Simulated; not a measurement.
# K, pressure series

Start from K in the bcc (W type) structure (space group Im-3m, No. 229; a = 5.2146 Å).

Cell and atoms are relaxed at each pressure.

The values are results of PBEsol (PAW, spin-orbit coupling left out), not measurements.

Notes on the quantities. enthalpy: H = E + PV relative to the base's energy.

```tsv
change	lattice parameter a	enthalpy
base	5.215 Å	–
pressure 0.3 GPa	5.094 Å	+0.13 eV/atom
pressure 0.7 GPa	4.971 Å	+0.29 eV/atom
pressure 1.5 GPa	?	+0.58 eV/atom
pressure 3 GPa	4.580 Å	+1.06 eV/atom
pressure 5 GPa	?	+1.62 eV/atom
pressure 7.5 GPa	4.225 Å	+2.24 eV/atom
pressure 10 GPa	4.099 Å	+2.80 eV/atom
```

Question: Some entries are withheld; estimate them.

Answer: 
- pressure 1.5 GPa, lattice parameter a: 4.796 Å
- pressure 5 GPa, lattice parameter a: 4.390 Å

Load acts through the strain it causes; cell and atoms are relaxed under it. Whether these cells are dynamically stable was not tested. No other phases were tried under pressure.
